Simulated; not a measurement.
Relaxation of the outer planes of the (11-21) surface of WC-type WN in its 1x1 cell (cut with top plane W, bottom plane W), outermost plane spacing 0.64 Å in the ideal cut (one of several cuts of this face), with 1 W a cell over the bulk's ratio.

Calculation: PBE (plane waves to 420 eV, PAW).

Slab: 17 atoms, N8W9, 10.3 Å thick at the start (thin: gaps and levels are the slab's own); k 10x10x1, smearing 0.1 eV, dipole-corrected; all atoms relaxed; start symmetry kept, larger cells not searched; no spin, no spin-orbit, no U.

| plane | atoms | bulk spacing to the next (Å) | relaxed spacing (Å) | change (%) | rumpling (Å) |
|---|---|---|---|---|---|
| 1 | W | 0.643 | 0.476 | -25.9 | 0.00 |
| 2 | N | 0.643 | 0.585 | -9.0 | 0.00 |
